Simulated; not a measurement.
For Cu2ZnSnSe4 (I-4, No. 82; start mp-1078918; kesterite order of Cu and Zn), PBE (plane waves, PAW) gives:

lattice constant a: 5.765 Å
c axis length: 11.520 Å

Problem. What does PBE-D4 (PAW) give for the same quantities?

Solution. 
- lattice constant a: 5.683 Å (drops by 1.4 %)
- lattice parameter c: 11.359 Å (shrinks by 1.4 %)

Changes are worked out from the printed values.

Unless a cell is named, each level is at its own relaxed cell (PBE 23.93, PBE-D4 22.92 Å³/atom).

Caveats: the relaxation could not lower the start's symmetry, so the cell can be a saddle point above a distorted one (PBE, PBE-D4). The program's density-functional and Hartree–Fock values are scalar-relativistic unless marked +SOC, with PAW data made under PBE.

A start named mp-… is a Materials Project structure, which can be a computed phase never made.
